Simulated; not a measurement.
## By hand: formation energy of Ta2ZnN (P6₃/mmc) from the elements

Consider the formation energy of Ta2ZnN (P6₃/mmc) from the elements. Reaction: Zn (hcp) + 2 Ta (bcc) + 1/2 N2 (gas) → Ta2ZnN (P6₃/mmc). The sign is products less reactants. The value is per atom of the solid.

Ta2ZnN (P6₃/mmc), 8 atoms in the cell; this is a structure built by hand that this text hasn't matched to a measured one. Conventional cell: a = b = 3.0840 Å, c = 13.7319 Å, α = β = 90.00°, γ = 120.00°.

The program with PAW potentials; structures come from PBE relaxations, nuclei static, no net charge. The program runs with its default PAW set. Other levels take these structures. The lattices are those relaxed with PBE, so at other levels the solids can be strained, which adds to the spread. The r2SCAN runs included a D4 dispersion term, which is taken off here; the RPBE runs had none. The runs are scalar-relativistic, without spin-orbit coupling.

Total energies of the cells in eV, at zero smearing width. They compare only within one column; the weights balance every element.

```
cell              atoms  weight        r2SCAN          RPBE
----------------  -----  ------  ------------  ------------
Ta2ZnN (P6₃/mmc)      8      +1  -47202.63382  -47202.70878
Zn (hcp)              2      −1   -6651.32185   -6648.86818
Ta (bcc)              1      −4   -9944.31688   -9944.80119
N2 (gas)              2      −1    -769.61785    -771.50821
```

r2SCAN: (-47202.63382) − (-6651.32185) − 4 × (-9944.31688) − (-769.61785) = -4.427 eV; dividing by 8 atoms gives -0.55 eV/atom.

RPBE: (-47202.70878) − (-6648.86818) − 4 × (-9944.80119) − (-771.50821) = -3.128 eV; dividing by 8 atoms gives -0.39 eV/atom.

What follows from the r2SCAN value: A formula unit of Ta2ZnN has 4 atoms, so it forms with -0.5533 × 4 = -2.213 eV, or -213.5 kJ/mol at 96.485 kJ/mol per eV.
